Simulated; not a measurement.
Unnamed-code run on ZnCu2GeS4 (I-4, 8 atoms in the cell): self-consistent single point.

Method of the run: PBE+U, PAW files (plane waves; the unnamed code).

```xyz
8
Lattice="-2.7012 2.7012 5.4108 2.7012 -2.7012 5.4108 2.7012 2.7012 -5.4108" Properties=species:S:1:pos:R:3 pbc="T T T"
Cu     0.0000     0.0000     0.0000
Cu     0.0000     2.7012     2.7054
Zn     2.7012     0.0000     2.7054
Ge     0.0000     0.0000     5.4108
S      1.3830     1.3884     4.0256
S      1.3182     1.3128    -1.3852
S      1.3884    -1.3830     6.7959
S      1.3128     4.0841     1.3852
```

Reference input (self-consistent single point, DFT, PBE, plane waves, PAW files): kpoints.mp_grid.grid = 4 4 4; hamiltonian.xc = pbe; hamiltonian.pseudopotentials = {kind: paw} (the program's default PAW files); scf.occupations.method = fermi_dirac; scf.occupations.width = 0.1 eV. This run's input differs from it in these lines:

Unnamed-code input:
```diff
@@ -23,2 +23,6 @@
     kind: paw
+  hubbard:
+    sites:
+      - { species: Zn, l: d, u_eff: 7.0 }
+    projectors: ortho-atomic
 scf:
```

Log, with long lists cut:

```
SCF iter   1: F=—  HF=-24476.410330 eV  |F-HF|=—  |Δ(HF+E_count)|=         —  Δρ=4.15e-2  dr2=2.03e0  ethr=2.29e-3  ⟨swp⟩=1.4  Hψ=4029  notcnv=0
all-band conjugate gradients solve this SCF's bands
preconditioner: auto → Kerker (q_TF=auto, 2.475 Å⁻¹)
SCF iter   2: F=—  HF=-24476.157207 eV  |F-HF|=—  |Δ(HF+E_count)|=   2.53e-1  Δρ=1.97e-2  dr2=6.68e-1  ethr=2.29e-3  ⟨swp⟩=2.1  Hψ=1247  notcnv=0
   [... lines left out ...]
SCF iter  14: F=—  HF=-24476.042516 eV  |F-HF|=—  |Δ(HF+E_count)|=   3.47e-8  Δρ=1.12e-5  dr2=1.47e-7  ethr=1.14e-10  ⟨swp⟩=12.7  Hψ=3340  notcnv=0
SCF iter  15: F=-24476.042516 eV  HF=-24476.042516 eV  |F-HF|=9.50e-8  |Δ(HF+E_count)|=   6.52e-8  Δρ=7.88e-6  dr2=6.52e-8  ethr=1.14e-10  ⟨swp⟩=5.0  Hψ=2588  notcnv=0
the last iteration of the SCF fills more bands at one k-point than at another …
SCF 1 converged in 15 iterations: F = -24476.042516 eV  dr2 = 6.52e-8
Free energy (F): -24476.042516 eV
Internal energy: -24476.016343 eV  (E = F + TS)
E sigma→0 (E₀):  -24476.029429 eV
Entropy (-TS):   -0.026173 eV (-3.272 meV/atom)
Fermi energy:    7.442798 eV
--- Forces (eV/Å), atoms counted from 1 ---
  atom   1  Cu    -0.00000000    -0.00000000     0.00000000
  atom   2  Cu    -0.00000000     0.00000000     0.00000000
  atom   3  Zn     0.00000000    -0.00000000     0.00000000
  atom   4  Ge    -0.00000000     0.00000000     0.00000000
  atom   5  S     -0.62681202    -0.09708632     0.57100935
  atom   6  S      0.62681202     0.09708632     0.57100935
  atom   7  S     -0.09708632     0.62681202    -0.57100935
  atom   8  S      0.09708632    -0.62681202    -0.57100935
--- Stress (GPa, compression-positive) ---
       -1.716343      -0.000000      -0.000000
        0.000000      -1.716343      -0.000000
       -0.000000      -0.000000      -2.090244
  P = ⅓ Tr σ = -1.8410 GPa (-18.410 kbar)
  The stress holds the Pulay correction. Without it, at fixed plane waves, as pw.x and ABINIT print it: P = -1.9030 GPa
Occupation matrices written to occupation_matrices
```

The run converged in 15 iterations. Against the reference run the pressure goes from -2.05 to -1.84 GPa and the largest force goes from 0.793 to 0.853 eV/Å.

The starting cell was generated: these elements placed on a structure prototype, without a prior relaxation; it need not be a known phase or ordering of this composition. Its lattice was rescaled by a random factor within 2.5 % of one. Spin polarisation is off. The U value is a test value, and it acts on the full 3d shell of Zn only. The unnamed code's pressure includes its estimate of the finite-basis (Pulay) stress. The run gives no clean gap (levels at the Fermi energy touch, overlap or are partly filled at this smearing), which alone does not show that the compound is a metal.
